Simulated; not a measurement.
Starting geometry of a relaxation of a model of amorphous Hf$_{17}$O$_{36}$C, as a machine-learned potential (CHGNet) left it. It is a model cell: composition and starting density were chosen by hand, and all elements were melted together.

```xyz
54
Lattice="8.8646 0.0000 0.0000 0.0000 8.8646 0.0000 0.0000 0.0000 8.8646" Properties=species:S:1:pos:R:3 pbc="T T T"
Hf     4.0321     3.5955     4.6558
Hf     4.8888     1.1729     2.7397
Hf     2.9420     7.0869     3.3781
Hf     1.9927     0.8988     4.5991
Hf     0.7400     5.9435     0.6210
Hf     6.9427     5.5172     5.9594
Hf     2.8333     8.2872     0.1315
Hf     6.7862     4.7541     2.6576
Hf     8.5945     0.5589     7.7937
Hf     6.1212     7.7927     0.9302
Hf     6.2987     2.8315     0.1311
Hf     2.9181     2.5416     7.6933
Hf     7.4413     2.0512     5.1055
Hf     8.2897     7.9572     3.4929
Hf     5.4631     8.7393     6.5662
Hf     4.4508     5.4353     8.0744
Hf     0.4470     2.6348     1.8466
O      6.7040     1.7464     7.0875
O      0.4012     1.2467     6.0211
O      3.4794     5.2510     3.7488
O      8.1162     1.6949     0.4993
O      5.6740     3.0692     2.2359
O      6.3112     4.5680     7.6552
O      7.0350     8.1422     7.9212
O      0.9382     7.9444     8.2579
O      8.1185     3.1113     3.4404
O      4.2771     3.4596     8.8230
O      1.1033     3.6652     7.7132
O      1.3787     4.3770     1.6463
O      7.9734     6.9151     1.5911
O      4.6622     7.5406     8.2777
O      3.7466     4.4193     6.5115
O      1.3175     7.6980     4.4776
O      8.8557     5.5629     7.3366
O      7.2758     8.8108     5.1436
O      5.4336     1.0280     0.6812
O      5.4502     6.7663     6.0879
O      2.6368     6.1235     8.6579
O      8.4785     3.8640     6.0089
O      3.1044     2.1257     3.2414
O      5.4363     1.7864     4.6973
O      4.0160     8.2299     1.9060
O      3.6741     0.6791     7.3125
O      6.0522     4.2262     4.7192
O      7.7044     6.0912     4.1043
O      2.6434     2.4583     5.6764
O      1.9222     1.4390     0.2806
O      1.6717     7.3041     1.8420
O      7.8156     4.1097     1.0360
O      5.5339     5.8465     1.3443
O      6.5432     8.7525     2.7130
O      3.7612     8.6220     4.4967
O      0.5613     0.9167     3.1223
C      0.2798     4.3283     7.0175
```

Method: PBE, scalar-relativistic without spin-orbit coupling (plane waves to 420 eV, PAW). Sampling: the zone centre alone; Fermi-Dirac width 0.02 eV; no spin polarisation. The cell may change its volume, not its shape.

Bonds are counted up to Hf-Hf 3.34 Å, Hf-O 2.76 Å, Hf-C 2.51 Å, O-O 1.58 Å, O-C 1.70 Å, C-C 1.78 Å. Two cations that share two anions don't count as bonded, nor two that share one unless they lie closer than Hf-Hf 3.25 Å, Hf-C 2.44 Å, C-C 1.63 Å.

Problem. What does the relaxation do?

Solution. The energy falls by 8 meV/atom in 19 steps, and the largest force component goes from 0.44 to 0.028 eV/Å. The run converged. The volume changes by -2.3 %, to 680.4 Å³ (the energy change holds a step of up to some meV/atom where a fresh plane-wave basis is taken at the new cell). Stress components of up to 2.0 GPa stay. Mean coordination at one set of cut-offs (metal atoms count anions alone where O, N, F or Cl are present): Hf 6.53 to 6.65, O 3.17 to 3.22, C 3.00 to 3.00.

Problem. How do the atoms move (Å, apart from the cell's own change and a common shift)?

Solution. 
| atom | dx | dy | dz |
|---|---|---|---|
| O48 | -0.28 | -0.02 | 0.26 |
| O53 | -0.08 | 0.12 | 0.31 |
| Hf15 | -0.07 | 0.02 | -0.28 |
| O43 | -0.21 | 0.06 | -0.17 |
| O46 | -0.14 | 0.21 | -0.03 |
| O24 | 0.00 | -0.25 | -0.03 |
| Hf13 | 0.21 | -0.10 | -0.08 |
| Hf14 | 0.19 | -0.10 | -0.12 |
| Hf4 | 0.11 | 0.00 | 0.19 |
| O38 | 0.05 | 0.05 | 0.20 |
| O30 | -0.09 | -0.19 | -0.01 |
| O44 | -0.05 | 0.18 | -0.09 |
| O52 | 0.17 | -0.03 | 0.07 |
| Hf9 | -0.13 | -0.14 | -0.02 |
| O33 | 0.10 | 0.03 | 0.16 |
| O47 | 0.07 | 0.10 | 0.13 |
| O28 | -0.07 | 0.11 | 0.11 |
| O19 | 0.09 | -0.01 | 0.14 |
| O21 | -0.03 | -0.15 | 0.05 |
| O31 | -0.05 | 0.11 | -0.10 |
| O45 | 0.15 | -0.03 | -0.01 |
| Hf7 | 0.01 | 0.14 | -0.04 |
| O37 | -0.13 | -0.03 | -0.07 |
| O35 | 0.05 | -0.12 | 0.07 |
| Hf12 | -0.08 | 0.10 | -0.01 |
| O50 | -0.06 | -0.03 | -0.11 |
| Hf6 | 0.01 | 0.12 | -0.03 |
| O25 | 0.01 | 0.00 | 0.12 |
| O41 | 0.12 | 0.00 | 0.01 |
| O49 | 0.05 | -0.05 | -0.10 |
| O51 | 0.10 | -0.02 | -0.05 |
| O40 | 0.04 | -0.07 | 0.07 |
| O20 | -0.05 | -0.03 | -0.09 |
| O34 | -0.01 | 0.07 | -0.08 |
| O29 | 0.05 | -0.03 | 0.09 |
| O36 | -0.09 | -0.04 | -0.04 |
| Hf5 | 0.01 | -0.09 | -0.01 |
| O26 | -0.03 | 0.08 | -0.04 |
| O42 | -0.08 | -0.02 | 0.02 |
| Hf16 | 0.03 | 0.07 | -0.02 |
| Hf8 | 0.05 | 0.05 | -0.04 |
| O32 | -0.05 | 0.05 | 0.00 |
| O18 | 0.01 | -0.07 | -0.02 |
| O23 | 0.02 | 0.01 | -0.07 |
| Hf11 | 0.00 | -0.02 | -0.06 |
| C54 | -0.03 | 0.05 | -0.02 |
| Hf2 | 0.06 | 0.00 | -0.02 |
| Hf10 | -0.02 | -0.03 | -0.04 |
| Hf1 | 0.01 | 0.05 | -0.02 |
| O22 | 0.02 | -0.01 | -0.05 |
| O27 | 0.01 | 0.00 | -0.05 |
| Hf3 | 0.00 | -0.01 | 0.04 |
| Hf17 | 0.03 | -0.02 | -0.01 |
| O39 | 0.02 | -0.02 | -0.01 |
